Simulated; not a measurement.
Structures of equal composition on the (110) surface of silicon: C on one of 2 surface atoms, Cl on every dangling bond; C on one of 2 atoms under the surface, Cl on every dangling bond. The slabs share one bottom face, and each structure is named by its start. These are constructed structures in small cells; real faces may alloy, dewet or reconstruct in larger ones, and not all known structures of the face are among them. Slabs of about 16 Å, Fermi-Dirac smearing of 0.025 eV. Bottom of the slabs: built like the top, H on every dangling bond, free. Relaxed from the named starts with such symmetry as they have, on meshes of like density; energies extrapolated to zero smearing; spin only where a row says so; no spin-orbit coupling, no U. Brackets mark spin-polarised runs, whose order is one that fits the cell. Where a second, spin-polarised start was run, the lower counts.

Calculation: PBE (plane waves to 420 eV, PAW).

Rank these by energy per 1x1 cell (lowest first), as PBE gives it.

C on one of 2 atoms under the surface, Cl on every dangling bond (0.000 eV (like top atoms buckled by 0.6 Å), a narrow gap of 0.08 eV by band count), C on one of 2 surface atoms, Cl on every dangling bond (0.816 eV)
